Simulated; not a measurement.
```yaml
crystal:
  lattice:
    - [2.83114, 0.00000, 0.00000]
    - [-1.41557, 2.45184, 0.00000]
    - [0.00000, 0.00000, 27.81760]
  atoms:
    - { symbol: Mo, position: [0.00000, 0.00000, 0.00000] }
    - { symbol: Mo, position: [0.33333, 0.66667, 0.08427] }
    - { symbol: Mo, position: [0.66667, 0.33333, 0.16716] }
    - { symbol: Mo, position: [0.00000, 0.00000, 0.25000] }
    - { symbol: Mo, position: [0.33333, 0.66667, 0.33284] }
    - { symbol: Mo, position: [0.66667, 0.33333, 0.41573] }
    - { symbol: Mo, position: [0.00000, 0.00000, 0.50000] }
    - { symbol: Mo, position: [0.66667, 0.33333, 0.58427] }
    - { symbol: Mo, position: [0.33333, 0.66667, 0.66716] }
    - { symbol: Mo, position: [0.00000, 0.00000, 0.75000] }
    - { symbol: Mo, position: [0.66667, 0.33333, 0.83284] }
    - { symbol: Mo, position: [0.33333, 0.66667, 0.91573] }
```

These are PBE (plane waves to 420 eV, PAW) values and carry that method's errors. Scalar-relativistic, without spin–orbit coupling; the runs are not spin-polarised. Its k-point mesh 27×27×4, Fermi–Dirac width 0.1 eV.

**Question.** This stack holds a planar fault. Which, and at what energy?

**Answer.** 2 × twin boundary in 3C of Mo (in a parent form that need not be the stable one), layers hccccchccccc; about 65 mJ/m² each.
